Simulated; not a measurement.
## ZnCu$_{2}$SnSe$_{4}$ (space group I-4, No. 82)

```cif
data_Cu2Se4SnZn
_chemical_formula_sum 'Cu2 Zn1 Sn1 Se4'
_space_group_name_H-M_alt 'P 1'
_space_group_IT_number 1
_cell_length_a 7.05857
_cell_length_b 7.05857
_cell_length_c 7.05857
_cell_angle_alpha 131.806
_cell_angle_beta 131.806
_cell_angle_gamma 70.535
loop_
_space_group_symop_operation_xyz
  'x, y, z'
loop_
_atom_site_label
_atom_site_type_symbol
_atom_site_fract_x
_atom_site_fract_y
_atom_site_fract_z
_atom_site_occupancy
Cu1 Cu 0.00000 0.00000 0.00000 1
Cu2 Cu 0.75000 0.25000 0.50000 1
Zn1 Zn 0.25000 0.75000 0.50000 1
Sn1 Sn 0.50000 0.50000 0.00000 1
Se1 Se 0.63877 0.62946 0.52869 1
Se2 Se 0.10077 0.11008 0.47131 1
Se3 Se 0.37054 0.89923 0.00931 1
Se4 Se 0.88992 0.36123 0.99069 1
```

The values are results of DFT with PBE, PAW potentials and a 420 eV plane-wave cutoff, scalar-relativistic without spin-orbit coupling, earlier PAW set, not measurements. k-mesh 8×8×8 (Γ-centred); smearing 0.05 eV (Fermi–Dirac).

The volume per atom is 23.93 Å³. The density is 5.44 g/cm³ and the band gap is zero. The lowest conduction-band minima above the VBM is Γ 0.03 eV; X (0, 0, 1/2) 0.13 eV; M (1/2, 1/2, 1/2) 0.84 eV. The total energy is -5559.148 eV/atom (σ→0; compares only within this code and set-up).

No phonon test of stability was made. The final runs are not spin-polarised. Gaps under 0.05 eV, about the width of the smearing, are given as zero. The zero or small gap of ZnCu2SnSe4 can change with the level of theory.
